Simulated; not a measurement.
Input and output of a relaxation of cell and atoms for Ti3In (P6_3/mmc, 8 atoms in the cell).

Level of theory: LDA (PW92), default PAW files made with PBE (plane waves).

The change in words: atoms on their sites; basis.ecutwfc: 420 eV → 250 eV; relax: default → cell and atoms. Reference geometry:
```
CELL_PARAMETERS angstrom
      5.92065     0.00000     0.00000
     -2.96032     5.12743     0.00000
      0.00000     0.00000     4.78828
ATOMIC_POSITIONS crystal
  Ti 0.16521 0.33042 0.25000
  Ti 0.83479 0.66958 0.75000
  Ti 0.83479 0.16521 0.75000
  Ti 0.16521 0.83479 0.25000
  Ti 0.66958 0.83479 0.25000
  Ti 0.33042 0.16521 0.75000
  In 0.33333 0.66667 0.76044
  In 0.66667 0.33333 0.25000
```

Reference input (self-consistent single point, DFT, LDA (PW92), plane waves, default PAW files made with PBE): basis.ecutwfc = 420 eV; kpoints.mp_grid.grid = 3 3 3; hamiltonian.xc = lda; hamiltonian.pseudopotentials = {kind: paw} (the program's default PAW files); scf.occupations.method = fermi_dirac; scf.occupations.width = 0.1 eV. This run's input differs from it in these lines:

Input:
```diff
@@ -13,6 +13,6 @@
     - { symbol: Ti, position: [0.330420, 0.165210, 0.750000] }
-    - { symbol: In, position: [0.333333, 0.666667, 0.760442] }
+    - { symbol: In, position: [0.333333, 0.666667, 0.750000] }
     - { symbol: In, position: [0.666667, 0.333333, 0.250000] }
 basis:
-  ecutwfc: 420.0
+  ecutwfc: 250.0
 kpoints:
@@ -24,2 +24,4 @@
   occupations: { method: fermi_dirac, width: 0.1 }
+relax:
+  cell: {}
 output:
```

Output (repeated stretches shortened):

```
   [... SCF lines of the steps left out ...]
relax step   1: F+E_penalty+E_count = -25609.29871559 eV  Δ(F+E_penalty+E_count) = +0.000e0 eV  max|allowed force component| = 1.298e-1 eV/Å  Δτ_max = 0.0000 Å  P = -9.031 GPa  Ω = 145.361 Å³  (7 SCF iters, dr2 threshold 1.00e-7 eV, accepted)
relax step   2: F+E_penalty+E_count = -25614.49705638 eV  Δ(F+E_penalty+E_count) = -5.198e0 eV  max|allowed force component| = 5.677e-2 eV/Å  Δτ_max = 0.0128 Å  P = +46.525 GPa  Ω = 125.651 Å³  energy of the carried Pulay correction = +7.431e0 eV  [...]
   [... lines left out ...]
relax step 119: F+E_penalty+E_count = -25609.51556225 eV  Δ(F+E_penalty+E_count) = -4.963e-3 eV  max|allowed force component| = 1.626e-5 eV/Å  Δτ_max = 0.0001 Å  P = -0.000 GPa  Ω = 133.487 Å³  energy of the carried Pulay correction = +4.960e-3 eV  [...]
relax step 120: F+E_penalty+E_count = -25609.48640682 eV  Δ(F+E_penalty+E_count) = +2.916e-2 eV  max|allowed force component| = 1.110e-3 eV/Å  Δτ_max = 0.0000 Å  P = +0.044 GPa  Ω = 133.487 Å³  stress off target by 8.15e-2 GPa  SCF on the basis [...]
basis re-selected at this cell: Δ(F+E_penalty+E_count) = +2.916e-2 eV, ΔP = +0.044 GPa vs the last step
   [... lines left out ...]
Free energy (F): -25609.486407 eV
Fermi energy:    14.390237 eV
Error: variable-cell relaxation did not converge after 120 `relax_step` rows, as none of its last 54 fresh-basis SCF(s) at a relaxed cell met both thresholds with a finite energy. The last misses `relax.cell.stress_tol`: largest allowed force component 1.11e-3 eV/Å (`relax.f_tol` 1.00e-2 eV/Å), stress off the target on the free part of the cell 8.15e-2 GPa (`relax.cell.stress_tol` 5.00e-2 GPa), F+E_penalty+E_count -25609.48640682 eV. The closest is row 36, whose structure comes with this error. Larger ratio of force or stress to its threshold at each such SCF whose figures are numbers: 150.196, 97.383, 38.478, 14.031, 5.133, 3.653, 2.578, 1.877, 2.069, 1.520, 1.680, 1.514, 1.700, [...]
   [... lines left out ...]
  cell:  # Å, volume = 133.5256 Å³
    - [5.744833056889704, -2.8010282786455855e-7, 0.0]
    - [-2.8724162858686877, 4.975171507818511, 0.0]
    - [0.0, 0.0, 4.6717444277616185]
  atoms:
    - { symbol: Ti, position: [0.1637296862841679, 0.32745937256833585, 0.25] }
    - { symbol: Ti, position: [0.836270313715832, 0.6725406274316643, 0.7500000000000001] }
    - { symbol: Ti, position: [0.836270313715832, 0.16372968628416798, 0.7500000000000001] }
    - { symbol: Ti, position: [0.16372968628416784, 0.8362703137158322, 0.25] }
    - { symbol: Ti, position: [0.6725406274316643, 0.8362703137158323, 0.25] }
    - { symbol: Ti, position: [0.32745937256833574, 0.1637296862841679, 0.7500000000000001] }
    - { symbol: In, position: [0.33333333333333337, 0.6666666666666669, 0.7500000000000001] }
    - { symbol: In, position: [0.6666666666666666, 0.33333333333333337, 0.25] }
```

The relaxation ended unconverged.  The full log also holds: “iter 4 did not close the SCF: its close was put off for the readings that it lacked (scf_convergence_deferred on its scf_iter line)”. The full log also holds: “iter 5 did not close the SCF: its close was put off for the readings that it lacked (scf_convergence_deferred on its scf_iter line)”.

The starting cell comes from a database of computed structures (which also holds hypothetical and non-ambient phases and stackings), without a prior relaxation at this level. Its lattice was rescaled by up to half a per cent. The cutoff lies below the one recommended for these files.

Cost on one core of a shared machine: roughly 4 min.
